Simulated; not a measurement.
**Au: response to strain**

Base system: Au in the fcc (Cu type) structure (space group Fm-3m, No. 225; relaxed with 0.1 eV smearing).

```
Au
1.0
    0.00000     2.07897     2.07897
    2.07897     0.00000     2.07897
    2.07897     2.07897     0.00000
Au
1
Direct
  0.00000   0.00000   0.00000
```

Cartesian axes are those of the cell as printed.

Strains are applied to the cell and any free atomic positions relax; under biaxial strain the out-of-plane vector relaxes too; under stress the whole cell relaxes.

Computed with DFT with PBE, PAW potentials and a 420 eV plane-wave cutoff, no spin-orbit coupling, earlier PAW set.

Notes on the quantities. pressure: mean of the normal stresses, compression positive; energy relative to the base: free energy F.

```csv
case,pressure,energy relative to the base,space group,shortest interatomic distance
base,0.0 GPa,0 meV/atom,Fm-3m (No. 225),2.940 Å
"biaxial strain +2.67 %, plane normal [001], relaxed out of plane",-0.6 GPa,+3.0 meV/atom,I4/mmm (No. 139),2.913 Å
"biaxial strain −0.76 %, plane normal [110], relaxed out of plane",0.4 GPa,+0.6 meV/atom,Immm (No. 71),2.918 Å
"biaxial strain +2.61 %, plane normal [111], relaxed out of plane",-1.5 GPa,+6.9 meV/atom,R-3m (No. 166),2.897 Å
isotropic strain −1.51 %,7.3 GPa,+17 meV/atom,Fm-3m (No. 225),2.896 Å
isotropic strain +4.17 %,-11.8 GPa,+100 meV/atom,Fm-3m (No. 225),3.063 Å
uniaxial strain ε_xx = +1.12 %,-1.5 GPa,+1.0 meV/atom,I4/mmm (No. 139),2.940 Å
uniaxial strain ε_xx = +5.99 %,-6.7 GPa,+27 meV/atom,I4/mmm (No. 139),2.940 Å
uniaxial strain ε_zz = +0.20 %,-0.3 GPa,0.0 meV/atom,I4/mmm (No. 139),2.940 Å
"uniaxial stress, 0.5 GPa compression along x",–,+0.7 meV/atom,I4/mmm (No. 139),2.923 Å
```

Beyond what the load breaks, stability against distortions was not tested.
